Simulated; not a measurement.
Base system: BiOF (space group P4/nmm, No. 129; a = 3.970 Å, c = 5.744 Å). Axes: x, y, z lie along a, b, c of the conventional cell.

Modification: tensile biaxial strain of 2.68 % in the plane normal to [001], as in epitaxy on a mismatched substrate; the out-of-plane cell vector and the atoms relax.

Levels (PAW): PBEsol (420 eV, spin-orbit coupling left out); PBEsol+SOC (420 eV, noncollinear with spin-orbit coupling).

The geometry is relaxed with PBEsol.

| Item | Result |
|---|---|
| PBEsol electron mass | 1.2 mₑ along k, 0.35 mₑ across (at Z) |
| PBEsol smallest direct gap | 2.71 eV |
| PBEsol band gap | 2.30 eV |

Problem. What does PBEsol+SOC give at this geometry for the electron mass, smallest direct gap and band gap?

Solution. The electron mass goes from 1.2 mₑ along k, 0.35 mₑ across (at Z) to 1.3 mₑ along k, 0.45 mₑ across (at Z); the smallest direct gap falls by 0.36 eV, from 2.71 eV to 2.35 eV; the band gap drops by 0.38 eV to 1.92 eV.

Single points use the geometry relaxed with PBEsol. The spin-orbit shifts are approximate. Spin-orbit coupling, missing from the scalar runs, can matter with Bi. Effective masses come from finite differences of ±0.01 Å⁻¹. Along k means along the line from Γ to the band edge. Stability against distortions was not tested. The base started in Pmn2_1 and relaxed to P4/nmm at this level.
